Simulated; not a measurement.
Abridged output:

```
Pseudopotential: Ca, paw, valence charge 10
Pseudopotential: H, paw, valence charge 1
Pseudopotential: O, paw, valence charge 6
Crystal: 5 atoms, lattice volume = 56.862 Å³
Basis set: ecut = 420 eV, 1121 PW (Γ), exchange–correlation on 50×50×72 points (8 copies of the dense FFT grid, shifted against one another)
Bands: 17, of which v1, the nominal top of the filled ones, is band 12 counted from 1 (11 counted from 0)
Symmetry: 12 space group operations
k-points: 94 of 847
Functional: x = pbe(κ = 0.804, μ = 0.2195149727645171), c = pbe(β = 0.06672455060314922)
SCF iter   1: F=—  HF=-2987.963595 eV  |F-HF|=—  |Δ(HF+E_count)|=         —  Δρ=8.71e-4  dr2=3.82e-4  ethr=1.77e-3  ⟨swp⟩=7.4  Hψ=10376  notcnv=0
SCF iter   2: F=—  HF=-2987.964514 eV  |F-HF|=—  |Δ(HF+E_count)|=   9.19e-4  Δρ=9.52e-4  dr2=5.26e-4  ethr=1.59e-6  ⟨swp⟩=3.0  Hψ=3840  notcnv=0
SCF 1 converged in 8 iterations: F = -2987.964185 eV  dr2 = 1.39e-10
SCF converged after 8 iterations
Free energy (F): -2987.964185 eV
Internal energy: -2987.964185 eV  (E = F + TS)
E sigma→0 (E₀):  -2987.964185 eV
Fermi energy:    4.693347 eV
--- Forces (eV/Å), atoms counted from 1 ---
  atom   1  Ca     0.00000000    -0.00000000     0.00000000
  atom   2  H     -0.00000000    -0.00000000    -0.00076885
  atom   3  H      0.00000000     0.00000000     0.00076885
  atom   4  O      0.00000000    -0.00000000     0.00170668
  atom   5  O     -0.00000000     0.00000000    -0.00170668
--- Stress (GPa, compression-positive) ---
       -0.005756      -0.000000      -0.000000
       -0.000000      -0.005756      -0.000000
       -0.000000       0.000000       0.006942
  P = ⅓ Tr σ = -0.0015 GPa (-0.015 kbar)
```

### Question
What was computed, and what are the main results?

### Answer
Ca(OH)2, 5 atoms in the cell, with PBE (PAW, spin-orbit coupling left out). The last SCF converged to F = -2987.964185 eV, or -597.5928 eV per atom, at a pressure of 0.00 GPa. The total energy compares only with runs of the same code, potentials and settings.

No phonon test of stability was made. The cell is Ca(OH)$_{2}$ (space group P-3m1, No. 164; layered). No dispersion term is included, though the crystal is made of layers, chains or molecules, so its spacings can come out too wide.
